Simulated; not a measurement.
Take CdS in the wurtzite structure (space group P6_3mc, No. 186; a = 4.123 Å, c = 6.711 Å) as the base. Axes: x lies along a and z along c of the hexagonal cell.

Calculations: PBEsol, PAW, 420 eV (spin-orbit coupling left out).

Now apply this change: tensor shear ε_xy = −1.10 % (engineering shear γ = -0.0220); the atoms relax in the strained cell.

Question: Predict the stress tensor and what it implies for the stiffness.

Answer: Stress of the strained cell less that of the base (GPa, compression positive):
```
  -0.01    0.37    0.00
   0.37    0.01    0.00
   0.00    0.00   -0.02
```

Then −Δσ/γ with γ = 2ε = -0.0220 gives relaxed-ion elastic constants: C66 ≈ 17 GPa.

Whether these cells are dynamically stable was not tested.
